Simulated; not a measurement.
Some atoms of an NVE trajectory of CoSi2 (fluorite type), cell Co32Si64, with the crystal as the starting point [in the run: it stayed crystalline; mean temperature 309 K (target 300 K); density 4.91 g/cm³]; time step 2.0 fs, velocity Verlet. The numbers are results of PBE (plane waves, PAW), not measurements. On the run's last frame a denser k-mesh moved the forces by 0.027 eV/Å rms, the static pressure by -0.16 GPa and the free energy by 2 meV/atom, which is about how far such values are converged.

| atom | mass (u) | x y z (Å) | v (Å/fs) | F (eV/Å) |
|---|---|---|---|---|
| Si13 | 28.085 | 1.11839 4.07053 9.32086 | 0.002014 0.002172 0.006000 | 0.6796 0.0737 0.9085 |
| Co36 | 58.933 | 2.56012 8.01165 -0.07298 | 0.000505 0.000875 0.002358 | -0.0162 0.6963 0.9231 |
| Si52 | 28.085 | 6.63133 4.03324 1.34247 | -0.007005 -0.002712 -0.000219 | -0.2537 0.2515 -0.9851 |
| Si75 | 28.085 | 6.69535 6.74209 1.32981 | -0.003582 -0.003864 0.002007 | -0.6313 -0.6521 0.0218 |
| Si77 | 28.085 | 9.14073 9.42020 1.45498 | 0.001607 0.000213 0.000641 | 1.0991 0.2522 -0.5483 |
| Co81 | 58.933 | 5.27472 5.49863 -0.20451 | 0.000599 0.000955 0.001453 | 0.2236 -1.0045 1.5028 |

### Question
Give their positions one step later.

### Answer
x' = x + vΔt + FΔt²/(2m), with 1 eV/(Å·u) = 0.0096485 Å/fs².
```tsv
atom	x' y' z' (Å)
Si13	1.12289 4.07492 9.33348
Co36	2.56113 8.01363 -0.06796
Si52	6.61714 4.02799 1.34136
Si75	6.68775 6.73392 1.33384
Si77	9.14470 9.42080 1.45588
Co81	5.27599 5.50021 -0.20111
```
